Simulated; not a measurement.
Base system: a 12-atom supercell of SnO2 in the rutile structure (space group P4_2/mnm, No. 136; a = 4.828 Å, c = 3.238 Å) at its relaxed geometry.

(Cell as relaxed with PBE.)

Levels (PAW): PBE (420 eV, without spin-orbit coupling); r2SCAN (500 eV, spin-orbit coupling left out).

Each level relaxes its own structure.

Now apply this change: a neutral Sb on a Sn site, atoms relaxed at fixed cell, starting from a slightly rattled geometry.

```json
[
 {"quantity": "pressure", "PBE": "5.6 GPa", "r2SCAN": "6.7 GPa"},
 {"quantity": "largest displacement of a host atom from its site in the perfect cell", "PBE": "0.02 Å", "r2SCAN": "0.01 Å"}
]
```

PBE's pressure lies 1.15 GPa below r2SCAN's. Neither level is exact; r2SCAN is the comparison here, not a measurement.

The cell is small, so the values are those of an ordered compound at a high defect concentration; dilute-limit values will differ. The mesh was chosen for an insulator and is coarse for the gapless case. Seeded moments were not kept for Sb on a Sn site.
